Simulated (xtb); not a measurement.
xtb 6.7.1, GFN1-xTB: Fe(hfac)2(k2OAc), charge 0, multiplicity 6, 36 atoms. The geometry is a generated start, not checked to be a minimum at this level.

```json
{
 "method": "GFN1-xTB",
 "--acc": "1 (default)",
 "--etemp (K)": "300 (default)",
 "detailed input (--input)": "none: ANC optimiser, Lindh (1995) Hessian, microcycle=20, maxdispl=1.0, hlow=0.01 (default)",
 "basis_functions": "140",
 "valence_electrons": "181"
}
```

Charge 0 and multiplicity 6 are set for this test and not shown to be the ground state. GFN-xTB has no spin term: --uhf 5 sets the occupations alone.

The structure is relaxed from this start with --opt LEVEL for the levels crude, sloppy, loose, lax, normal, tight, vtight, extreme, once each. Up to the end of the extreme run atoms move by at most 1.9 Å along an axis.

Which level is enough to come within 5 meV of the tightest end point?

tight: 116 cycles against 183, ending 0.89 meV above.

| level | cycles | energy above the extreme run (meV) | gradient norm (eV/Å) |
|---|---|---|---|
| crude | 6 | 53 | 0.40 |
| sloppy | 9 | 43 | 0.14 |
| loose | 9 | 43 | 0.14 |
| lax | 21 | 32 | 0.12 |
| normal | 44 | 20 | 0.020 |
| tight | 116 | 0.89 | 0.013 |
| vtight | 175 | 0.012 | 0.0042 |
| extreme | 183 | — | 0.0020 |
